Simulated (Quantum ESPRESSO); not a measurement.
# Quantum ESPRESSO run on TaBiO4 (Pnna, 24 atoms in the cell): self-consistent single point

Computed with PBEsol, PseudoDojo standard norm-conserving (PBESOL) pseudopotentials (plane waves; Quantum ESPRESSO).

Input as run:

```fortran
&CONTROL
 calculation = 'scf',
 prefix = 'pwscf',
 outdir = './tmp/',
 pseudo_dir = './',
 verbosity = 'high',
 tprnfor = .true.,
 tstress = .true.,
/
&SYSTEM
 ibrav = 0,
 nat = 24,
 ntyp = 3,
 ecutwfc = 85,
 occupations = 'smearing',
 smearing = 'gauss',
 degauss = 0.000734986,
/
&ELECTRONS
 conv_thr = 1e-10,
/
ATOMIC_SPECIES
Ta   180.9479  Ta.upf
Bi   208.9804  Bi.upf
O     15.9990  O.upf
CELL_PARAMETERS {angstrom}
   5.6623500000     0.0000000000     0.0000000000
   0.0000000000    11.7926100000     0.0000000000
   0.0000000000     0.0000000000     4.9798100000
ATOMIC_POSITIONS {angstrom}
Ta    4.9033686060    2.9481525000    3.7348575000
Ta    0.7589813940    8.8444575000    1.2449525000
Ta    3.5901563940    8.8444575000    3.7348575000
Ta    2.0721936060    2.9481525000    1.2449525000
Bi    4.2467625000    5.8963050000    1.1146806704
Bi    1.4155875000    5.8963050000    3.8651293296
Bi    4.2467625000    0.0000000000    1.3752243296
Bi    1.4155875000    0.0000000000    3.6045856704
O     0.4732025895    7.0500939624    0.4343390282
O     5.1891474105    4.7425160376    4.5454709718
O     2.3579724105    4.7425160376    0.4343390282
O     3.3043775895    7.0500939624    4.5454709718
O     0.4732025895   10.6388210376    2.0555659718
O     5.1891474105    1.1537889624    2.9242440282
O     2.3579724105    1.1537889624    2.0555659718
O     3.3043775895   10.6388210376    2.9242440282
O     0.8207576325    3.5988687198    2.5227717460
O     4.8415923675    8.1937412802    2.4570382540
O     2.0104173675    8.1937412802    2.5227717460
O     3.6519326325    3.5988687198    2.4570382540
O     0.8207576325    2.2974362802    4.9469432540
O     4.8415923675    9.4951737198    0.0328667460
O     2.0104173675    9.4951737198    4.9469432540
O     3.6519326325    2.2974362802    0.0328667460
K_POINTS {automatic}
3 2 3  0 0 0
```

The program printed (abridged):

```
     Message from routine setup:
     using ibrav=0 with symmetry is DISCOURAGED, use correct ibrav instead
     G-vector sticks info
     --------------------
     sticks:   dense  smooth     PW     G-vecs:    dense   smooth      PW
     Sum        6461    6461   1735               237699   237699   32947

     bravais-lattice index     =            0
     lattice parameter (alat)  =      10.7003  a.u.
     unit-cell volume          =    2243.9647 (a.u.)^3
     number of atoms/cell      =           24
     number of atomic types    =            3
     number of electrons       =       208.00
     number of Kohn-Sham states=          125
     kinetic-energy cutoff     =      85.0000  Ry
     charge density cutoff     =     340.0000  Ry
     scf convergence threshold =      1.0E-10
     mixing beta               =       0.7000
     number of iterations used =            8  plain     mixing
     Exchange-correlation= PBESOL
                           (   1   4  10   8   0   0   0)

     crystal axes: (cart. coord. in units of alat)
               a(1) = (   1.000000   0.000000   0.000000 )
               a(2) = (   0.000000   2.082635   0.000000 )
               a(3) = (   0.000000   0.000000   0.879460 )

     reciprocal axes: (cart. coord. in units 2 pi/alat)
               b(1) = (  1.000000  0.000000  0.000000 )
               b(2) = (  0.000000  0.480161  0.000000 )
               b(3) = (  0.000000  0.000000  1.137061 )

     ./Ta.upf
     Pseudo is Norm-conserving + core correction, Zval = 13.0
     Using radial grid of 1432 points,  8 beta functions with:

     ./Bi.upf
     Pseudo is Norm-conserving + core correction, Zval = 15.0
     Using radial grid of 1474 points,  8 beta functions with:

     ./O.upf
     Pseudo is Norm-conserving + core correction, Zval =  6.0
     Using radial grid of  936 points,  5 beta functions with:

     atomic species   valence    mass     pseudopotential
   [... lines left out ...]
        21        O      tau(  21) = (  0.1449500  0.1948200  0.9934000  )
        22        O      tau(  22) = (  0.8550500  0.8051800  0.0066000  )
        23        O      tau(  23) = (  0.3550500  0.8051800  0.9934000  )
        24        O      tau(  24) = (  0.6449500  0.1948200  0.0066000  )

     number of k points=     8  Gaussian smearing, width (Ry)=  0.0007
                       cart. coord. in units 2pi/alat
        k(    1) = (   0.0000000   0.0000000   0.0000000), wk =   0.1111111
        k(    2) = (   0.0000000   0.0000000   0.3790205), wk =   0.2222222
        k(    3) = (   0.0000000  -0.2400804   0.0000000), wk =   0.1111111
        k(    4) = (   0.0000000  -0.2400804   0.3790205), wk =   0.2222222
        k(    5) = (   0.3333333   0.0000000   0.0000000), wk =   0.2222222
        k(    6) = (   0.3333333   0.0000000   0.3790205), wk =   0.4444444
        k(    7) = (   0.3333333  -0.2400804   0.0000000), wk =   0.2222222
        k(    8) = (   0.3333333  -0.2400804   0.3790205), wk =   0.4444444

     Dense  grid:   237699 G-vectors     FFT dimensions: (  64, 144,  60)

     Initial potential from superposition of free atoms

     starting charge     207.9935, renormalised to     208.0000
     Self-consistent Calculation

     iteration #  1     ecut=    85.00 Ry     beta= 0.70
     Davidson diagonalization with overlap

---- Real-time Memory Report at c_bands before calling an iterative solver
           929 MiB given to the printing process from OS
           846 MiB allocation reported by mallinfo(arena+hblkhd)
------------------
     ethr =  1.00E-02,  avg # of iterations =  2.0

     total energy              =   -1698.74382399 Ry
     estimated scf accuracy    <       8.55847563 Ry

     iteration #  2     ecut=    85.00 Ry     beta= 0.70
     Davidson diagonalization with overlap

---- Real-time Memory Report at c_bands before calling an iterative solver
          1086 MiB given to the printing process from OS
           922 MiB allocation reported by mallinfo(arena+hblkhd)
------------------
     ethr =  4.11E-03,  avg # of iterations =  4.2

     total energy              =   -1698.44251651 Ry
     estimated scf accuracy    <      22.19793973 Ry

     iteration #  3     ecut=    85.00 Ry     beta= 0.70
   [... lines left out ...]
------------------
     ethr =  4.11E-03,  avg # of iterations =  3.0

     total energy              =   -1702.98872952 Ry
     estimated scf accuracy    <       0.45013193 Ry

   [... 9 blocks of this kind left out ...]

     iteration # 13     ecut=    85.00 Ry     beta= 0.70
     Davidson diagonalization with overlap

---- Real-time Memory Report at c_bands before calling an iterative solver
          1216 MiB given to the printing process from OS
           980 MiB allocation reported by mallinfo(arena+hblkhd)
------------------
     ethr =  1.14E-11,  avg # of iterations =  3.5

     total energy              =   -1703.05150929 Ry
     estimated scf accuracy    <          1.4E-10 Ry

     iteration # 14     ecut=    85.00 Ry     beta= 0.70
     Davidson diagonalization with overlap

---- Real-time Memory Report at c_bands before calling an iterative solver
          1216 MiB given to the printing process from OS
           980 MiB allocation reported by mallinfo(arena+hblkhd)
------------------
     ethr =  1.00E-13,  avg # of iterations =  5.2
     End of self-consistent calculation

          k = 0.0000 0.0000 0.0000 ( 29713 PWs)   bands (ev):

   -58.3252 -58.3252 -58.3223 -58.3223 -24.9605 -24.9602 -24.9508 -24.9508
   -24.9321 -24.9320 -24.9273 -24.9271 -24.8345 -24.8345 -24.8172 -24.8171
   -12.9360 -12.9262 -12.8641 -12.8483 -12.8311 -12.8209 -12.6748 -12.6739
   -12.6604 -12.6604 -12.6488 -12.6480 -12.6137 -12.6132 -12.5994 -12.5993
   -12.5978 -12.5973 -12.5661 -12.5657  -9.3581  -8.8229  -8.4344  -7.9694
    -7.8678  -7.5648  -7.5648  -7.5253  -7.5121  -7.3264  -7.3088  -6.9340
    -6.7299  -6.7101  -6.6500  -6.5985  -0.8717  -0.8084   0.1138   0.7673
     3.4528   3.7205   3.7919   3.8198   3.8669   3.8901   4.0531   4.2214
     4.7429   4.7518   5.1584   5.1749   5.3113   5.3327   5.4704   5.6969
     5.7317   5.7817   6.2147   6.2269   6.4404   6.5162   6.5776   6.7955
     6.9290   6.9448   6.9616   6.9900   7.0355   7.1637   7.2112   7.4342
     7.4718   7.5025   7.6188   7.6406   7.7911   7.9624   8.0390   8.1780
     8.2889   8.2941   8.4272   8.4378   8.4796   8.5996   8.9315   9.0017
    12.0514  12.3373  12.4013  12.5947  12.9493  12.9692  13.2909  13.3152
    13.3244  13.4969  13.5545  13.6248  13.7185  13.8107  14.2310  14.3284
    14.9093  15.2747  15.3400  15.6117  15.8946

     occupation numbers
     1.0000   1.0000   1.0000   1.0000   1.0000   1.0000   1.0000   1.0000
     1.0000   1.0000   1.0000   1.0000   1.0000   1.0000   1.0000   1.0000
     1.0000   1.0000   1.0000   1.0000   1.0000   1.0000   1.0000   1.0000
     1.0000   1.0000   1.0000   1.0000   1.0000   1.0000   1.0000   1.0000
     1.0000   1.0000   1.0000   1.0000   1.0000   1.0000   1.0000   1.0000
     1.0000   1.0000   1.0000   1.0000   1.0000   1.0000   1.0000   1.0000
     1.0000   1.0000   1.0000   1.0000   1.0000   1.0000   1.0000   1.0000
     1.0000   1.0000   1.0000   1.0000   1.0000   1.0000   1.0000   1.0000
     1.0000   1.0000   1.0000   1.0000   1.0000   1.0000   1.0000   1.0000
     1.0000   1.0000   1.0000   1.0000   1.0000   1.0000   1.0000   1.0000
     1.0000   1.0000   1.0000   1.0000   1.0000   1.0000   1.0000   1.0000
   [... lines left out ...]
     the Fermi energy is    11.3997 ev
!    total energy              =   -1703.05150929 Ry
   [... lines left out ...]
     atom   12 type  3   force =    -0.00051672    0.00602488   -0.00290880
     atom   13 type  3   force =    -0.00051672   -0.00602488   -0.00290880
     atom   14 type  3   force =     0.00051672    0.00602488    0.00290880
     atom   15 type  3   force =     0.00051672    0.00602488   -0.00290880
     atom   16 type  3   force =    -0.00051672   -0.00602488    0.00290880
     atom   17 type  3   force =     0.00213695   -0.00428991   -0.00185520
     atom   18 type  3   force =    -0.00213695    0.00428991    0.00185520
     atom   19 type  3   force =    -0.00213695    0.00428991   -0.00185520
     atom   20 type  3   force =     0.00213695   -0.00428991    0.00185520
     atom   21 type  3   force =     0.00213695    0.00428991    0.00185520
     atom   22 type  3   force =    -0.00213695   -0.00428991   -0.00185520
     atom   23 type  3   force =    -0.00213695   -0.00428991    0.00185520
     atom   24 type  3   force =     0.00213695    0.00428991   -0.00185520

     Total force =     0.024622     Total SCF correction =     0.000006

          total   stress  (Ry/bohr**3)                   (kbar)     P=      -21.59
  -0.00013289   0.00000000   0.00000000          -19.55        0.00        0.00
   0.00000000  -0.00017345   0.00000000            0.00      -25.51        0.00
   0.00000000   0.00000000  -0.00013388            0.00        0.00      -19.69

   JOB DONE.
```

The run converged in 14 iterations.

The starting cell comes from a database of computed structures (which also holds hypothetical and non-ambient phases and stackings), without a prior relaxation at this level.

Cost on one core of a shared machine: roughly 30 min.
